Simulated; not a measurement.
BaTiO3 under a change: tensor shear ε_xy = +0.67 %

The parent structure is BaTiO3 in the cubic perovskite structure (space group Pm-3m, No. 221; a = 3.935 Å). Axes: x, y, z lie along the cube axes.

Perturbation: tensor shear ε_xy = +0.67 % (engineering shear γ = 0.0134); the atoms relax in the strained cell.

The values are results of LDA (PAW; 420 eV plane waves; no spin-orbit coupling), not measurements. k-mesh 8×8×8 (Γ-centred); smearing 0.05 eV (Fermi–Dirac).

The space group becomes Cmmm (No. 65) (base: Pm-3m (No. 221)) and the shortest interatomic distance remains 1.967 Å. The energy goes up by 0.9 meV/atom and the pressure (mean of the normal stresses, compression positive) is nearly the same (0.01 GPa against -0.01 GPa in the parent). The band gap decreases by 0.04 eV to 1.79 eV and the gap character amounts to indirect, T → Γ. The smallest direct gap falls by 0.07 eV, from 1.87 eV to 1.80 eV and the stress (xx, yy, zz, yz, xz, xy; compression positive) is (0.01, 0.01, 0.00, 0.00, 0.00, -1.77) GPa.

Final structure:

```yaml
crystal:
  lattice:
    - [3.93456, 0.02636, 0.00000]
    - [0.02636, 3.93456, 0.00000]
    - [0.00000, 0.00000, 3.93456]
  atoms:
    - { symbol: Ba, position: [0.00000, 0.00000, 0.00000] }
    - { symbol: Ti, position: [0.50000, 0.50000, 0.50000] }
    - { symbol: O, position: [0.50000, 0.00000, 0.50000] }
    - { symbol: O, position: [0.00000, 0.50000, 0.50000] }
    - { symbol: O, position: [0.50000, 0.50000, 0.00000] }
```

Cost of the whole job for the changed cell (relaxation, final SCF and bands): around 19 core-seconds (rough).

Stability against distortions was not tested. All final runs are without spin polarisation. Many cubic perovskites are stable only at high temperature; tilts and polar distortions were not tested. This is not the structure that BaTiO3 has at room temperature and ambient pressure. k-point labels follow each cell's own Brillouin zone.
